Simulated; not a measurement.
Starting structure for the (101) surface of rutile TiO2 in its 1x1 cell (cut with top plane 2 O, bottom plane 2 O), outermost plane spacing 0.76 Å in the ideal cut.

```yaml
crystal:
  lattice:
    - [4.64350, 0.00000, 0.00000]
    - [0.00000, 5.50874, 0.00000]
    - [0.00000, 0.00000, 28.00000]
  atoms:
    - { symbol: O, position: [0.69487, 0.50627, 0.29433] }
    - { symbol: O, position: [0.80513, 0.00627, 0.29433] }
    - { symbol: Ti, position: [0.00000, 0.28947, 0.32155] }
    - { symbol: Ti, position: [0.50000, 0.78947, 0.32155] }
    - { symbol: O, position: [0.19487, 0.57266, 0.34878] }
    - { symbol: O, position: [0.30513, 0.07266, 0.34878] }
    - { symbol: O, position: [0.69487, 0.79574, 0.38355] }
    - { symbol: O, position: [0.80513, 0.29574, 0.38355] }
    - { symbol: Ti, position: [0.00000, 0.57893, 0.41078] }
    - { symbol: Ti, position: [0.50000, 0.07893, 0.41078] }
    - { symbol: O, position: [0.19487, 0.86213, 0.43800] }
    - { symbol: O, position: [0.30513, 0.36213, 0.43800] }
    - { symbol: O, position: [0.69487, 0.08520, 0.47277] }
    - { symbol: O, position: [0.80513, 0.58520, 0.47277] }
    - { symbol: Ti, position: [0.00000, 0.86840, 0.50000] }
    - { symbol: Ti, position: [0.50000, 0.36840, 0.50000] }
    - { symbol: O, position: [0.19487, 0.15159, 0.52723] }
    - { symbol: O, position: [0.30513, 0.65159, 0.52723] }
    - { symbol: O, position: [0.69487, 0.37467, 0.56200] }
    - { symbol: O, position: [0.80513, 0.87467, 0.56200] }
    - { symbol: Ti, position: [0.00000, 0.15786, 0.58922] }
    - { symbol: Ti, position: [0.50000, 0.65786, 0.58922] }
    - { symbol: O, position: [0.19487, 0.44106, 0.61645] }
    - { symbol: O, position: [0.30513, 0.94106, 0.61645] }
    - { symbol: O, position: [0.69487, 0.66414, 0.65122] }
    - { symbol: O, position: [0.80513, 0.16414, 0.65122] }
    - { symbol: Ti, position: [0.00000, 0.44733, 0.67845] }
    - { symbol: Ti, position: [0.50000, 0.94733, 0.67845] }
    - { symbol: O, position: [0.19487, 0.73052, 0.70567] }
    - { symbol: O, position: [0.30513, 0.23052, 0.70567] }
```

The numbers are results of PBE (plane waves to 420 eV, PAW), not measurements.

Model: 30-atom slab, O20Ti10, 11.5 Å thick at the start, 6x5x1 mesh, Fermi-Dirac 0.025 eV, dipole correction, all atoms relaxed; held to the start's symmetry, so lower structures may exist; no spin, no spin-orbit, no U.

Which atoms move most when this structure relaxes, how far, and what energy is gained?

the energy falls by 2.15 eV. Moves over a fifth of the largest (Å, atoms counted from 1):

```csv
atom,Δx,Δy,Δz
Ti3,-0.22,-0.13,0.08
Ti4,0.22,-0.13,0.08
Ti27,0.22,0.13,-0.08
Ti28,-0.22,0.13,-0.08
O1,0.12,0.03,0.05
O2,-0.12,0.03,0.05
O29,0.12,-0.03,-0.05
O30,-0.12,-0.03,-0.05
Ti9,0.10,0.05,-0.04
Ti10,-0.10,0.05,-0.04
Ti21,-0.10,-0.05,0.04
Ti22,0.10,-0.05,0.04
```

Path of the relaxation:

| step | E − E_final (eV) | largest force component (eV/Å) |
|---|---|---|
| 1 | 2.146 | 3.648 |
| 2 | 0.790 | 2.109 |
| 4 | 0.102 | 0.916 |
| 5 | 0.010 | 0.098 |
| 7 | 0.005 | 0.032 |
| 8 | 0.004 | 0.034 |
| 10 | 0.000 | 0.031 |
| 11 | 0.000 | 0.014 |
